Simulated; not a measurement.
Start of a relaxation of (CdSe)6/(AgBr)6 rock salt (001) superlattice on CdSe (CdSe held in this type, which need not be the stable form):

```xyz
24
Lattice="4.0561 0.0000 0.0000 0.0000 4.0561 0.0000 0.0000 0.0000 34.8924" Properties=species:S:1:pos:R:3 pbc="T T T"
Cd     0.0000     0.0000     0.0000
Se     2.0280     2.0280     0.0000
Cd     2.0280     2.0280     2.8695
Se     0.0000     0.0000     2.8695
Cd     0.0000     0.0000     5.7390
Se     2.0280     2.0280     5.7390
Cd     2.0280     2.0280     8.6086
Se     0.0000     0.0000     8.6086
Cd     0.0000     0.0000    11.4781
Se     2.0280     2.0280    11.4781
Cd     2.0280     2.0280    14.3476
Se     0.0000     0.0000    14.3476
Ag     0.0000     0.0000    17.2553
Br     2.0280     2.0280    17.2553
Ag     2.0280     2.0280    20.2012
Br     0.0000     0.0000    20.2012
Ag     0.0000     0.0000    23.1470
Br     2.0280     2.0280    23.1470
Ag     2.0280     2.0280    26.0929
Br     0.0000     0.0000    26.0929
Ag     0.0000     0.0000    29.0388
Br     2.0280     2.0280    29.0388
Ag     2.0280     2.0280    31.9847
Br     0.0000     0.0000    31.9847
```

Computed with PBE (plane waves to 420 eV, PAW). No spin–orbit coupling. Its k-point mesh 8×8×1, Fermi–Dirac width 0.01 eV.

Held fixed: cell quantities a, b, angles; free forces relaxed under 0.02 eV/Å.

### Question
What does it relax into, and how much energy is released?

### Answer
The energy falls by 0.078 eV, and the end has space group P4/nmm, which the start had and the run cannot lower.

```xyz
24
Lattice="4.0561 0.0000 0.0000 0.0000 4.0561 0.0000 0.0000 0.0000 35.1688" Properties=species:S:1:pos:R:3 pbc="T T T"
Cd     0.0000     0.0000     0.1213
Se     2.0280     2.0280     0.0211
Cd     2.0280     2.0280     2.8795
Se     0.0000     0.0000     2.9387
Cd     0.0000     0.0000     5.8224
Se     2.0280     2.0280     5.7792
Cd     2.0280     2.0280     8.6388
Se     0.0000     0.0000     8.6820
Cd     0.0000     0.0000    11.5817
Se     2.0280     2.0280    11.5226
Cd     2.0280     2.0280    14.3399
Se     0.0000     0.0000    14.4401
Ag     0.0000     0.0000    17.2214
Br     2.0280     2.0280    17.3931
Ag     2.0280     2.0280    20.3688
Br     0.0000     0.0000    20.3213
Ag     0.0000     0.0000    23.3009
Br     2.0280     2.0280    23.3300
Ag     2.0280     2.0280    26.3291
Br     0.0000     0.0000    26.3000
Ag     0.0000     0.0000    29.2613
Br     2.0280     2.0280    29.3088
Ag     2.0280     2.0280    32.4086
Br     0.0000     0.0000    32.2370
```
